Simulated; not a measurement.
An input (PBEsol, no spin-orbit coupling):

Input:
```yaml
crystal:
  lattice:
    - [3.2518832648, 0, 0]
    - [1.6259416324, 2.8162135175, 0]
    - [1.6259416324, -0.9387378392, 2.5870372996]
  atoms:
    - { symbol: P, position: [0.5, 0.75, 0.25] }
    - { symbol: B, position: [0, 0, 0] }
basis: { ecutwfc: 420, ecutrho_ratio: 4, xc_grid: 2, fft_grid_basis: typed }
kpoints: { mp_grid: { grid: [13, 13, 13] } }
hamiltonian:
  xc: pbesol
  dispersion: none
  pseudopotentials: { kind: paw }
scf: { occupations: { method: fermi_dirac, width: 0.05 } }
relax: { f_tol: 0.005, max_steps: 50, cell: { stress_tol: 0.01, fix: [a, b, gamma] } }
output: { forces: true, stress: true }
checkpoint: { write: state.ck, write_every: 1000 }
```

Question: Which symmetry and how many k-points will the program report, and about how many plane waves at Γ?

Answer: Space group R3m (ITA 160) with 6 operations, k-points 231 of 2197, and 459 plane waves at Γ.

Question: And the final pressure?

Answer: -4.91 GPa (compression positive).

The cells carry an imposed strain or load. No phonon test of stability was made. The cell was made from BP in the zinc blende structure (space group F-43m, No. 216) by this change: biaxial strain +1.74 %, plane normal [111], relaxed out of plane.
